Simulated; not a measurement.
**Ti with two functionals, biaxial strain +3.52 %, plane normal [001], relaxed out of plane**

Start from Ti (space group P6/mmm, No. 191; a = 4.5810 Å, c = 2.8322 Å; a cell from a computed database, its experimental status unchecked; relaxed with 0.1 eV smearing). Axes: x lies along a and z along c of the hexagonal cell.

(Cell as relaxed with PBE.)

Levels (PAW, earlier PAW set): PBE (420 eV, without spin-orbit coupling); r2SCAN (500 eV, no SOC).

Each level relaxes its own structure.

| base | PBE | r2SCAN |
|---|---|---|
| volume per atom | 17.16 Å³ | 17.03 Å³ |
| lattice parameter a | 8.657 bohr | 8.633 bohr |
| band gap | zero | zero |

Perturbation: tensile biaxial strain of 3.52 % in the plane normal to [001], as in epitaxy on a mismatched substrate; the out-of-plane cell vector and the atoms relax.

| quantity | PBE | r2SCAN |
|---|---|---|
| out-of-plane strain | -1.51 % | [?] |
| pressure (mean of the normal stresses, compression positive) | -5.2 GPa | [?] |

Question: Predict the r2SCAN column.

Answer: 
- out-of-plane strain, r2SCAN: -1.33 %
- pressure (mean of the normal stresses, compression positive), r2SCAN: -5.6 GPa

PBE's out-of-plane strain lies 0.187 % below r2SCAN's; PBE's pressure lies 0.47 GPa above r2SCAN's. Neither level is exact; r2SCAN is the comparison here, not a measurement.

Stability against distortions was not tested. All final runs are without spin polarisation. This is not the structure that Ti has at room temperature and ambient pressure.
